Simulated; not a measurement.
Base system: LaCuSeO (space group P4/nmm, No. 129; a = 4.0162 Å, c = 8.6367 Å). Axes: x, y, z lie along a, b, c of the conventional cell.

Method: DFT with PBEsol, PAW potentials and a 420 eV plane-wave cutoff, scalar-relativistic without spin-orbit coupling.

Modification: the cell is stretched by 1.46 % along z with no lateral relaxation, atoms relaxed at fixed cell.

Question: Predict the stress tensor and what it implies for the stiffness.

Answer: Stress of the strained cell less that of the base (GPa, compression positive):
```
  -0.83    0.00    0.00
   0.00   -0.83    0.00
   0.00    0.00   -1.42
```

Then −Δσ_ii/ε with ε = 0.0146 gives secant stiffness values (nonlinear terms included at this strain): C33 ≈ 98 GPa, C13 ≈ 57 GPa and C23 ≈ 57 GPa.

No phonon test of stability was made. No Hubbard U is applied. The final runs are not spin-polarised.
